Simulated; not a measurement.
An unnamed-code run: WC with a change (C → B); PBE (unnamed code), no spin-orbit coupling.

Input:

Unnamed-code input:
```yaml
crystal:
  lattice:
    - [2.9728567009, 0, 0]
    - [-1.4864283504, 2.5745694248, 0]
    - [0, 0, 3.0137888904]
  atoms:
    - { symbol: W, position: [0, 0, 0] }
    - { symbol: B, position: [0.6666666667, 0.3333333333, 0.5] }
basis: { ecutwfc: 420, ecutrho_ratio: 4, xc_grid: 2, fft_grid_basis: typed }
kpoints: { mp_grid: { grid: [18, 18, 15] } }
hamiltonian:
  xc: pbe
  dispersion: none
  pseudopotentials: { kind: paw }
scf: { occupations: { method: fermi_dirac, width: 0.05 }, convergence: { dr2_threshold: 0.0000000002 } }
output: { forces: true, stress: true }
checkpoint: { write: state.ck, write_every: 1000 }
```

Output:

```
WARN dft: RAYON_NUM_THREADS=2 ignored (pool sized by the plan → 2); use --threads N
Pseudopotentials: kind: paw
Pseudopotential: W, paw, valence charge 14
Pseudopotential: B, paw, valence charge 3
Functional definition: PBE
Crystal: 2 atoms, lattice volume = 23.067 Å³
Basis set: ecut = 420 eV, 407 PW (Γ), exchange–correlation on 40×40×48 points (8 copies of the dense FFT grid, shifted against one another)
Bands: 13, of which v1, the nominal top of the filled ones, is band 9 counted from 1 (8 counted from 0)
Symmetry: 12 space group operations
Space group: P-6m2 (ITA 187), of the structure as read, at distance tolerance 2.8e-5 Å
k-points: 296 of 4860 (time reversal used)
Initial density: superposition of atomic densities (neutral atoms: chi_scale 0, normalization atom), corrected by the library's trained network
Initial wavefunctions: pseudopotential atomic-orbital guess
Eigensolver: davidson
Functional: x = pbe(κ = 0.804, μ = 0.2195149727645171), c = pbe(β = 0.06672455060314922)
SCF iter   1: F=—  HF=-10540.581929 eV  |F-HF|=—  |Δ(HF+E_count)|=         —  Δρ=7.93e-3  dr2=8.58e-3  ethr=1.77e-3  ⟨swp⟩=5.7  Hψ=19393  notcnv=0
all-band conjugate gradients solve this SCF's bands
preconditioner: auto → none
SCF iter   2: F=—  HF=-10540.582113 eV  |F-HF|=—  |Δ(HF+E_count)|=   1.84e-4  Δρ=4.59e-3  dr2=3.22e-3  ethr=5.05e-5  ⟨swp⟩=1.3  Hψ=6407  notcnv=0
SCF iter   3: F=—  HF=-10540.581966 eV  |F-HF|=—  |Δ(HF+E_count)|=   1.47e-4  Δρ=3.27e-4  dr2=3.03e-5  ethr=1.89e-5  ⟨swp⟩=2.2  Hψ=4987  notcnv=0  defer=4
SCF iter   4: F=—  HF=-10540.581954 eV  |F-HF|=—  |Δ(HF+E_count)|=   1.12e-5  Δρ=8.58e-5  dr2=1.06e-6  ethr=1.78e-7  ⟨swp⟩=2.2  Hψ=5817  notcnv=0  defer=4
SCF iter   5: F=—  HF=-10540.581957 eV  |F-HF|=—  |Δ(HF+E_count)|=   2.27e-6  Δρ=3.01e-5  dr2=1.15e-7  ethr=6.25e-9  ⟨swp⟩=2.3  Hψ=5449  notcnv=0  defer=4
SCF iter   6: F=—  HF=-10540.581957 eV  |F-HF|=—  |Δ(HF+E_count)|=   1.17e-9  Δρ=7.84e-6  dr2=1.04e-8  ethr=6.76e-10  ⟨swp⟩=2.6  Hψ=6428  notcnv=0  defer=4
SCF iter   7: F=—  HF=-10540.581957 eV  |F-HF|=—  |Δ(HF+E_count)|=   2.00e-9  Δρ=1.54e-6  dr2=4.21e-10  ethr=6.13e-11  ⟨swp⟩=2.4  Hψ=5641  notcnv=0  defer=4
SCF iter   8: F=-10540.581957 eV  HF=-10540.581957 eV  |F-HF|=1.82e-12  |Δ(HF+E_count)|=  1.04e-10  Δρ=1.34e-7  dr2=3.33e-12  ethr=1.18e-12  ⟨swp⟩=4.8  Hψ=12799  notcnv=0
SCF 1 converged in 8 iterations: F = -10540.581957 eV  dr2 = 3.33e-12
SCF converged after 8 iterations
Free energy (F): -10540.581957 eV
Harris-Foulkes:  -10540.581957 eV  (|F-HF|=1.82e-12)
Internal energy: -10540.569638 eV  (E = F + TS)
E sigma→0 (E₀):  -10540.575797 eV
Entropy (-TS):   -0.012319 eV (-6.159 meV/atom)
Fermi energy:    17.554973 eV
--- Per-component energies (eV) ---
  E_band       = -103.240810
  E_kinetic    = 498.057226
  E_local      = -746.449805  (includes V_loc(G=0)·N_el)
  E_nonlocal   = 12.131864
  E_hartree    = 268.792449
  E_xc         = -299.058643
  E_vxc        = -276.924181  (∫ρ·V_xc dr)
  E_paw        = -8641.004050  (= ΣΔE_a)
  E_vpaw       = -127.640763  (= ΣTr[D̂ρ^β])
  E_aug_tail   = -0.000073  (compensation charges beyond the density's cutoff)
  E_ewald      = -1633.038606
  E_smearing   = -0.012319  (= −TS)
  E_closure    = 0.000000  (closes the sum)
  Σ components = -10540.581957   (vs F -10540.581957, Δ=0.00e0)
  [band-id]    e_kinetic+e_local+e_nonlocal+2·e_hartree+e_vxc+e_vpaw+e_augmentation_tail = -103.240834   (vs E_band -103.240810, Δ=-2.30e-5)
--- Forces (eV/Å), atoms counted from 1 ---
  atom   1  W      0.00000000     0.00000000     0.00000000
  atom   2  B      0.00000000     0.00000000     0.00000000
  max |Σ_I F_I| component: 2.96e-16 eV/Å
--- Stress (GPa, compression-positive) ---
       -0.004200       0.000000       0.000000
        0.000000      -0.004200       0.000000
        0.000000       0.000000      -0.004683
  P = ⅓ Tr σ = -0.0044 GPa (-0.044 kbar)
  The stress holds the Pulay correction. Without it, at fixed plane waves, as pw.x and ABINIT print it: P = -0.1456 GPa
  The stress includes an estimate of the error left by incomplete SCF convergence (largest component 0.0001 GPa).
--- Band table ---
  band table: none
```

Stability against distortions was not tested. All final runs are without spin polarisation. An odd electron count without spin: WB. The cell was made from WC by this change: C → B; the result is a hypothetical phase, not in the database extracts checked.
